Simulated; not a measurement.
DFT, PBE, plane waves, the program's default PAW files: diamond, 2 atoms. Basis and mesh were picked for this test and aren't claimed converged.

Input:
```yaml
crystal:
  lattice:
    - [0.0, 1.7835, 1.7835]
    - [1.7835, 0.0, 1.7835]
    - [1.7835, 1.7835, 0.0]
  atoms:
    - { symbol: C, position: [0.0, 0.0, 0.0] }
    - { symbol: C, position: [0.25, 0.25, 0.25] }
kpoints:
  mp_grid: { grid: [8, 8, 8] }
hamiltonian:
  xc: pbe
  pseudopotentials: { kind: paw }
scf:
  occupations: { method: fixed }
output: {}
phonons:
  method: dfpt
  qmesh: [4, 4, 4]
```

The program reports k-points after symmetry: 29, bands at the start: 8, electrons: 8, plane waves at Γ: 229, cutoff (eV): 420, FFT grid: 20×20×20, symmetry operations: 48.

Machine: one whole node, Arm Neoverse V2, 96 cores on 1 socket, no SMT, 1 L3 cache group; 94 cores' worth of CPU time may be used.

Each time is the median wall time of two to five repeats, run one at a time on the otherwise empty machine; start-up is included. Processes are pinned to neighbouring cores unless said otherwise. Build: release build for Arm (Neoverse V2), one process with threads. Other compilers and libraries give other times. Scratch files lie in a memory file system.

Started as
```bash
OMP_NUM_THREADS=32 DFT_TIMINGS=1 dft run --backend cpu --threads 32 --max-ram 200GiB --events-out run.ndjson --runs-dir run.runs --progress --plain run.yaml
```
(32 threads, phonons.method = dfpt, phonons.qmesh = 4×4×4, phonons.supercell = not set) it takes 1.7 s and 7 SCF iterations (all cycles of the run, searches included).

Task: What happens to the run time with 88 threads, phonons.method = fd, phonons.qmesh = not set, phonons.supercell = 4×4×4?

Result: About 3.8 s (3 runs within 2 %): 2.2× as long, on 88 cores in place of 32, so 6.1× the core-time. What the program resolved moves too: eigensolver slots from 29 to 5, family of the preconditioner from none to Resta, residual threshold (eV) from 1e-11 to 6.25e-12. SCF iterations (all cycles of the run, searches included) go from 7 to 9; applications of H to a band go from 195058 to 40378. The change alters what is computed, so the results aren't set side by side.
